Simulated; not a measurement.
Consider Al2Cu (space group I4/mcm, No. 140; a = 6.059 Å, c = 4.874 Å). Axes: x, y, z lie along a, b, c of the conventional cell.

Structures relaxed with PBE, scalar-relativistic without spin-orbit coupling, earlier PAW set.

Base:

Simulated powder pattern, Cu Kα, λ = 1.54184 Å (kinematic, ideal powder, no thermal factors, no anomalous dispersion; the 10 strongest lines at most, above 2 %, up to 2θ = 90°):

| 2θ (°) | I/Imax (%) | hkl |
|---|---|---|
| 20.73 | 100 | (110) |
| 29.48 | 34 | (200) |
| 37.99 | 52 | (211) |
| 42.18 | 34 | (220) |
| 42.68 | 78 | (112) |
| 47.45 | 76 | (310) |
| 47.91 | 63 | (202) |
| 69.36 | 16 | (420) |
| 73.63 | 21 | (402) |
| 77.46 | 25 | (332) |

It is then changed as follows: uniaxial strain ε_yy = +3.96 %, all other strain components held at zero, atoms relaxed at fixed cell.

Problem. Predict the new powder pattern.

Solution. 
Simulated powder pattern, Cu Kα, λ = 1.54184 Å (kinematic, ideal powder, no thermal factors, no anomalous dispersion; the 10 strongest lines at most, above 2 %, up to 2θ = 90°):

| 2θ (°) | I/Imax (%) | hkl |
|---|---|---|
| 20.34 | 100 | (110) |
| 37.08 | 25 | (121) |
| 37.77 | 27 | (211) |
| 41.35 | 35 | (220) |
| 42.48 | 76 | (112) |
| 45.73 | 41 | (130) |
| 47.15 | 33 | (022) |
| 47.26 | 36 | (310) |
| 47.91 | 29 | (202) |
| 76.18 | 25 | (332) |

The indices refer to the base's conventional cell; one index is shown for lines that coincide. The space group is now Ibam (No. 72).

Whether these cells are dynamically stable was not tested. The final runs are not spin-polarised.
